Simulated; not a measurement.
Unnamed-code run on HfO₂ (Fm-3m, 3 atoms in the cell): self-consistent single point.

Level of theory: PBE0, PAW files made with PBE (plane waves; the unnamed code).

```
HfO2
1.0
    0.00000     2.47104     2.47104
    2.47104     0.00000     2.47104
    2.47104     2.47104     0.00000
Hf O
1 2
Cartesian
  0.00000   0.00000   0.00000
  3.70656   3.70656   3.70656
  1.23552   1.23552   1.23552
```

Reference input (self-consistent single point, DFT, PBE0, plane waves, PAW files made with PBE): basis.ecutwfc = 420 eV; kpoints.mp_grid.grid = 8 8 8; hamiltonian.xc = pbe0; hamiltonian.pseudopotentials = {kind: paw} (the program's default PAW files); scf.occupations.method = gaussian; scf.occupations.width = 0.02 eV. This run's input differs from it in these lines:

Unnamed-code input:
```diff
@@ -13,3 +13,3 @@
 kpoints:
-  mp_grid: { grid: [8, 8, 8] }
+  mp_grid: { grid: [8, 8, 8], shift: [0.5, 0.5, 0.5] }
 hamiltonian:
```

The program printed (abridged):

```
   [... inner SCF lines left out ...]
SCF 1 stopped early in 6 iterations: F = -16862.023905 eV  dr2 = 2.68e-5
Functional: x = 0.75 pbe(κ = 0.804, μ = 0.2195149727645171) + 0.25 exact, c = pbe(β = 0.06672455060314922)
Exchange kernel: α = 0.2500, full range, Wigner–Seitz truncation, v(0) = 21504.9793 eV·Å³, q-mesh 8×8×8, nearest image of the exchange supercell L = 27.96 Å, …
SCF 2 stopped early in 7 iterations: F = -16860.175623 eV  dr2 = 6.27e-7
hybrid outer 1: dexx = +2.423e-2 eV, tail = 9.98e-4 eV
   [... lines left out ...]
hybrid outer 2: dexx = +2.225e-6 eV, tail = 1.83e-7 eV, Δε = 6.83e-3 eV (about 3.09e-4 eV left of the loop's levels), ΔF = 2.08e-5 eV/Å (tail 6.49e-5)
Exchange kernel: α = 0.2500, full range, Wigner–Seitz truncation, v(0) = 21504.9793 eV·Å³, q-mesh 8×8×8, nearest image of the exchange supercell L = 27.96 Å, …
SCF 4 converged in 2 iterations: F = -16860.175146 eV  dr2 = 4.56e-10
hybrid outer 3: dexx = +2.153e-9 eV, tail = 1.22e-9 eV, Δε = 1.24e-4 eV (about 2.15e-5 eV left of the loop's levels), ΔF = 1.70e-6 eV/Å (tail 4.10e-6)
hybrid SCF converged: 3 outer / 15 inner (+6 warm-up), last move |dexx| = 2.15e-9 eV, tail = 1.22e-9 eV
Stability not checked (fock_operator)
Free energy (F): -16860.175146 eV
Frozen-core exchange: fock
Internal energy: -16860.175146 eV  (E = F + TS)
E sigma→0 (E₀):  -16860.175146 eV
Fermi energy:    18.073825 eV
--- Forces (eV/Å), atoms counted from 1 ---
  atom   1  Hf     0.00000000    -0.00000000    -0.00000000
  atom   2  O     -0.00000164    -0.00000164    -0.00000164
  atom   3  O      0.00000164     0.00000164     0.00000164
--- Stress (GPa, compression-positive) ---
       21.753725      -0.001463      -0.001463
       -0.001463      21.753725      -0.001463
       -0.001463      -0.001463      21.753725
  P = ⅓ Tr σ = 21.7537 GPa (217.537 kbar)
  The stress holds the Pulay correction. Without it, at fixed plane waves, as pw.x and ABINIT print it: P = 21.2909 GPa
```

The run converged, with 21 iterations in all over 4 SCF loops. Against the reference run the free energy hardly moves (within 1 meV/atom), the pressure moves little (21.76 to 21.75 GPa) and the gap on the mesh goes from 6.361 to 6.560 eV.

The starting cell comes from a database of computed structures (which also holds hypothetical and non-ambient phases and stackings), without a prior relaxation at this level. Its lattice was rescaled by a random factor within 2.5 % of one. Spin-orbit coupling is off. The unnamed code's pressure includes its estimate of the finite-basis (Pulay) stress. Another mesh or the band path of this cell gives a smaller gap, so this value is not converged in the mesh.

The mesh has a lower symmetry than the crystal, so small forces and shears that the space group forbids can appear.

The gap differs between the two runs because the shifted mesh samples other k-points, which lie further from the band edges.

Cost on one core of a shared machine: roughly 90 s.
